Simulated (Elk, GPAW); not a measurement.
An Elk input for a self-consistent single point of NbRu (P1, 2 atoms in the cell) (DFT, LDA (PW92), all-electron FP-LAPW, Elk's shipped species files, default APW+lo basis):

```
tasks
  0

xctype
  3

rgkmax
  7.0

rmtscf
  0.93

stype
  3

swidth
  0.00367493

avec
    5.7702220298    0.0000000000    0.0000000000
    0.0000000000    5.7702220298    0.0000000000
    0.0000000000    0.0000000000    6.4723497714

atoms
  2   : nspecies
  'Nb.in'   : spfname
  1   : natoms; atposl, bfcmt below
  0.0017340000  0.0059240000  -0.0027730000    0.0 0.0 0.0
  'Ru.in'   : spfname
  1   : natoms; atposl, bfcmt below
  0.4982660000  0.4940760000  0.5027730000    0.0 0.0 0.0

ngridk
  8 8 7
```

Problem. Write the same calculation as an input for GPAW.

Solution. One input that does it (others would too):

```python
from ase import Atoms
from ase.units import GPa
from gpaw import GPAW

atoms = Atoms(['Nb', 'Ru'],
              cell=[[3.053470, 0.000000, 0.000000],
                    [0.000000, 3.053470, 0.000000],
                    [0.000000, 0.000000, 3.425020]],
              scaled_positions=[[0.001734, 0.005924, -0.002773],
                                [0.498266, 0.494076, 0.502773]],
              pbc=True)

calc = GPAW(mode={'name': 'pw', 'ecut': 600},
            xc='LDA',
            kpts={'size': (8, 8, 7), 'gamma': True},
            occupations={'name': 'fermi-dirac', 'width': 0.1},
            nbands=-6,
            convergence={'density': 1e-05},
            symmetry={'symmorphic': False, 'tolerance': 0.0005},
            maxiter=120)

atoms.calc = calc

energy = atoms.get_potential_energy()
print('Energy (eV):', round(energy, 6))
forces = atoms.get_forces()
print('Forces (eV/Ang):')
print(forces.round(5))
stress = atoms.get_stress()
print('Stress (GPa, Voigt):', (stress / GPa).round(4))
```

Basis settings and potentials, where a program has them, do not carry over. This input uses DFT LDA (Perdew-Wang 92), plane waves, GPAW PAW datasets LDA (gpaw-data 1.0.1). LDA parametrisations can differ slightly between programs.

The starting cell comes from a database of computed structures (which also holds hypothetical and non-ambient phases and stackings), without a prior relaxation at this level. Its atoms were displaced at random from the sites of space group no. 123.
